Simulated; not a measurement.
# PbTe under a change: biaxial strain +1.67 %, plane normal [111], relaxed out of plane

Consider PbTe in the rock salt structure (space group Fm-3m, No. 225; a = 6.442 Å). Axes: x, y, z lie along the cube axes.

Modification: biaxial strain +1.67 %, plane normal [111], relaxed out of plane (Cartesian); in-plane vectors clamped, the third vector and the atoms free.

All numbers come from plane-wave PAW DFT at the PBEsol level (unnamed code 420 eV), no spin-orbit coupling. Γ-centred 9×9×9 mesh, Fermi–Dirac width 0.05 eV.

The volume per atom increases by 0.506 Å³ to 33.92 Å³ and the space group changes from Fm-3m (No. 225) to R-3m (No. 166). The shortest interatomic distance grows by 0.032 bohr to 6.119 bohr and the energy increases by 3.5 meV/atom. The pressure (mean of the normal stresses, compression positive) shrinks by 0.664 GPa to -0.66 GPa and the band gap shrinks by 0.19 eV to 0.46 eV. The gap character comes out as indirect, L → T and the smallest direct gap remains 0.65 eV. The electron mass goes from 0.26 mₑ along k, 0.098 mₑ across (at L) to 0.30 mₑ along k, 0.097 mₑ across (at T) and the out-of-plane strain is -1.79 %. The ratio −ε⊥/ε∥ is 1.07 and the mean in-plane stress (compression positive) comes out as -1.0 GPa.

Spin-orbit coupling, missing from the scalar runs, can matter with Pb and Te. Effective masses come from finite differences of ±0.01 Å⁻¹. Along k means along the line from Γ to the band edge. Stability against distortions was not tested. k-point labels follow each cell's own Brillouin zone.
